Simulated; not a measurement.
ZnF2, response to strain

The parent structure is ZnF2 in the rutile structure (space group P4_2/mnm, No. 136; a = 4.801 Å, c = 3.175 Å). Axes: x, y, z lie along a, b, c of the conventional cell.

Strains are applied to the cell and any free atomic positions relax.

Calculations: PBE (PAW, no SOC).

Notes on the quantities. energy relative to the base: free energy F.

| uniaxial strain ε_xx (%) | energy relative to the base (meV/atom) |
|---|---|
| -3 | 3.9 |
| -2.4 | 2.5 |
| -1.8 | ? |
| -1.2 | 0.6 |
| -0.6 | 0.2 |
| 0 | 0.0 |

**Question.** Fit ΔE = Aε² + Bε³ (ε in %) to the rows shown and predict the withheld row.

**Answer.** Least squares on the printed values gives A = 0.431 and B = -0.00078 meV/atom (largest residual 0.0 meV/atom); this predicts 1.4 meV/atom, and the run gives 1.4 meV/atom, in agreement.

No phonon test of stability was made.
